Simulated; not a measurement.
Consider Al in the fcc (Cu type) structure (space group Fm-3m, No. 225; a = 3.994 Å; relaxed with 0.1 eV smearing). Axes: x, y, z lie along the cube axes.

Method: DFT with r2SCAN, PAW potentials and a 500 eV plane-wave cutoff, no spin-orbit coupling.

Perturbation: a pure shear with ε_xy = ε_yx = 0.0296; the atoms relax in the strained cell.

Q: Predict the stress tensor and what it implies for the stiffness.

A: Stress of the strained cell less that of the base (GPa, compression positive):
```
    0.5    -2.9     0.0
   -2.9     0.5     0.0
    0.0     0.0     0.3
```

Then −Δσ/γ with γ = 2ε = 0.0592 gives secant stiffness values (nonlinear terms included at this strain): C66 ≈ 49 GPa.

As a check, the harmonic strain energy −½ V₀ Δσ:ε is 8.6 meV/atom; the computed energy rise is 8.1 meV/atom.

Whether these cells are dynamically stable was not tested.
